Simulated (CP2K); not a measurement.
One base run on SiO2 (P4_12_12, 12 atoms in the cell) and variants with one or two settings moved

```xyz
12
Lattice="5.0847 0.0000 0.0000 0.0000 5.0847 0.0000 0.0000 0.0000 7.0864" Properties=species:S:1:pos:R:3 pbc="T T T"
Si     1.5280     1.5280     0.0000
Si     1.0144     4.0703     1.7716
Si     3.5568     3.5568     3.5432
Si     4.0703     1.0144     5.3148
O      1.2163     0.5273     1.2656
O      2.0151     3.7586     3.0373
O      3.8685     4.5574     4.8089
O      3.0697     1.3261     6.5805
O      3.7586     2.0151     4.0492
O      4.5574     3.8685     2.2776
O      1.3261     3.0697     0.5060
O      0.5273     1.2163     5.8208
```

Base run A: CP2K with PBE, GPW, DZVP-MOLOPT-SR-GTH basis, GTH-PBE potentials (GTH_POTENTIALS), self-consistent single point.

Its settings: CUTOFF = 450 Ry; REL_CUTOFF = 50 Ry; SMEAR/METHOD = MARZARI_VANDERBILT; SIGMA = 0.05 eV; KPOINTS/SCHEME = MONKHORST-PACK 6 6 4; GAMMA_CENTERED = T; XC_FUNCTIONAL = PBE; Si/BASIS_SET = DZVP-MOLOPT-SR-GTH; Si/POTENTIAL = GTH-PBE-q4; O/BASIS_SET = DZVP-MOLOPT-SR-GTH; O/POTENTIAL = GTH-PBE-q6; METHOD = GPW; EPS_DEFAULT = 1e-10; NGRIDS = 5; SCF_GUESS = ATOMIC; EPS_SCF = 1e-07; MAX_SCF = 100; ADDED_MOS = 11; MIXING/METHOD = BROYDEN_MIXING; MIXING/ALPHA = 0.2.

The starting cell comes from a database of published, mostly measured structures (it also holds non-ambient and calculated ones), without a prior relaxation at this level. Its lattice was rescaled by a random factor within 2.5 % of one. Values carry the incompleteness of an atom-centred basis. In the base run, with a pressure of about -3 GPa the cell is away from its equilibrium volume at this level.

ΔF is the free energy per atom less that of run A. A dash stands where there is no value to compare (another energy zero or no entropy term, no result, no spin, no clean gap, or a mesh too coarse for one). Absolute energies have different zeros for different potentials, functionals, Hubbard and dispersion terms and are not compared across them.

```json
[
 {"run": "A", "change": "base", "ΔF (meV/atom)": "0.00", "pressure (GPa)": "-3.13", "largest force (eV/Å)": "0.311", "gap on the mesh (eV)": "6.428", "k-points": "76", "basis size": "156"},
 {"run": "B", "change": "ADDED_MOS: 11 → 2", "ΔF (meV/atom)": "0.00", "pressure (GPa)": "-3.13", "largest force (eV/Å)": "0.311", "gap on the mesh (eV)": "6.428", "k-points": "76", "basis size": "156"},
 {"run": "C", "change": "CUTOFF: 450 Ry → 270 Ry", "ΔF (meV/atom)": "-2.3", "pressure (GPa)": "-3.11", "largest force (eV/Å)": "0.308", "gap on the mesh (eV)": "6.428", "k-points": "76", "basis size": "156"},
 {"run": "D", "change": "FULL_GRID: default → T", "ΔF (meV/atom)": "0.00", "pressure (GPa)": "-3.13", "largest force (eV/Å)": "0.311", "gap on the mesh (eV)": "6.428", "k-points": "144", "basis size": "156"},
 {"run": "E", "change": "MIXING/ALPHA: 0.2 → 0.4", "ΔF (meV/atom)": "0.00", "pressure (GPa)": "-3.13", "largest force (eV/Å)": "0.311", "gap on the mesh (eV)": "6.428", "k-points": "76", "basis size": "156"},
 {"run": "F", "change": "Si/BASIS_SET: DZVP-MOLOPT-SR-GTH → TZVP-MOLOPT-PBE-GTH-q4; O/BASIS_SET: DZVP-MOLOPT-SR-GTH → TZVP-MOLOPT-PBE-GTH-q6; potentials file: GTH_POTENTIALS → POTENTIAL_UZH", "ΔF (meV/atom)": "–", "pressure (GPa)": "-3.79", "largest force (eV/Å)": "0.318", "gap on the mesh (eV)": "5.337", "k-points": "76", "basis size": "204"},
 {"run": "G", "change": "METHOD: GPW → GAPW [PBE, GAPW]", "ΔF (meV/atom)": "–", "pressure (GPa)": "-3.14", "largest force (eV/Å)": "0.311", "gap on the mesh (eV)": "6.427", "k-points": "76", "basis size": "156"}
]
```

Run C against A: The free energy drops by 2.3 meV/atom, the pressure hardly changes (-3.13 to -3.11 GPa), the largest force moves little (0.311 to 0.308 eV/Å) and the gap on the mesh stays at 6.428 eV.

Run G against A: The pressure moves little (-3.13 to -3.14 GPa), the largest force stays at 0.311 eV/Å and the gap on the mesh hardly changes (6.428 to 6.427 eV).

Run F against A (basis and potentials file both changed): The pressure goes from -3.13 to -3.79 GPa, the largest force hardly changes (0.311 to 0.318 eV/Å) and the gap on the mesh goes from 6.428 to 5.337 eV.
